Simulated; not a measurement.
# wurtzite BP (P6_3mc) under uniaxial stress along c

Cell and atoms are relaxed with PBEsol to each stress (compression positive); bands and masses by PBEsol with spin-orbit coupling, rigid bands (plane waves, PAW). Strains are changes of length against the unloaded cell.

```cif
data_B2P2
_chemical_formula_sum 'B2 P2'
_space_group_name_H-M_alt 'P 1'
_space_group_IT_number 1
_cell_length_a 3.17930
_cell_length_b 3.17930
_cell_length_c 5.27444
_cell_angle_alpha 90.000
_cell_angle_beta 90.000
_cell_angle_gamma 120.000
loop_
_space_group_symop_operation_xyz
  'x, y, z'
loop_
_atom_site_label
_atom_site_type_symbol
_atom_site_fract_x
_atom_site_fract_y
_atom_site_fract_z
_atom_site_occupancy
B1 B 0.66667 0.33333 0.50045 1
B2 B 0.33333 0.66667 0.00045 1
P1 P 0.66667 0.33333 0.87455 1
P2 P 0.33333 0.66667 0.37455 1
```

```tsv
stress (GPa)	strain c (%)	strain basal x (%)	gap (eV)	mₑ* c	mₑ* basal x	mₕ* c	mₕ* basal x
-2.00	0.44	-0.03	0.809	0.25	0.43	0.60	0.43
-1.00	0.22	-0.01	0.809	0.25	0.43	0.60	0.43
0	0	0	0.811	0.25	0.43	0.59	0.43
1.00	-0.22	0.01	0.814	0.25	0.43	0.59	0.43
2.00	-0.43	0.03	0.817	0.25	0.43	0.58	0.43
```

c is the direction of the load; basal y strains as basal x. Masses are conductivity masses at 300 K in electron masses.

Task: From the two loads next to zero, find the Young modulus along c.

Result: Between -1.00 and 1.00 GPa the strain along c changes by -0.44 %. The modulus is 2.00/0.0044, or about 450 GPa (PBEsol, atoms relaxed). The basal strains are too small at these digits for a ratio of transverse to axial strain.

Task: How fast does the gap move on either side of zero load?

Result: Under tension, (0.809 − 0.811) eV over -2.00 GPa = 1 meV/GPa; under compression, (0.817 − 0.811) eV over 2.00 GPa = 3 meV/GPa. Band edges are resolved to about 0.002 eV, so the small rise under compression shows, but the shift under tension is no larger than the resolution: these rows don't settle its slope, nor whether the two slopes differ.

Masses are those of dilute carriers in rigid bands with one relaxation time, without polarons. Third decimals of gaps are kept for the arithmetic. Every relaxation keeps the wurtzite phase (space group P6_3mc under this load), so a transition, a distortion that breaks the symmetry or fracture can't show.

BP (P6_3mc) is not the form stable at room temperature and pressure; it is a metastable, high-pressure, high- or low-temperature or hypothetical form.
